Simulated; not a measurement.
The parent structure is NaNbO3 in the cubic perovskite structure (space group Pm-3m, No. 221; a = 3.944 Å; a model cell).

Now apply this change: full substitution Na → H, then cell and atoms are relaxed.

Levels (PAW): PBEsol (420 eV, scalar-relativistic without spin-orbit coupling); r2SCAN (500 eV, spin-orbit coupling left out).

The geometry is relaxed with PBEsol.

| Quantity | Result |
|---|---|
| PBEsol pressure | 0.0 GPa |
| PBEsol largest site moment | 0.59 μB |
| PBEsol magnetic state | antiferromagnetic (moments cancel) |

Q: What does r2SCAN give at this geometry for the pressure, largest site moment and magnetic state?

A: The pressure goes from zero to 1.6 GPa; the largest site moment grows by 0.08 μB (0.59 μB → 0.67 μB); the magnetic state stays antiferromagnetic (moments cancel).

Other magnetic orders, which the real material may have, were not ruled out. Single points use the geometry relaxed with PBEsol. Their cutoffs differ, which shifts pressures a little. No phonon test of stability was made. Starting moments died away, wholly or in part, for Na → H; another magnetic solution may exist. No Hubbard U is applied, and correlation can decide whether such a compound is a metal. Many cubic perovskites are stable only at high temperature; tilts and polar distortions were not tested.
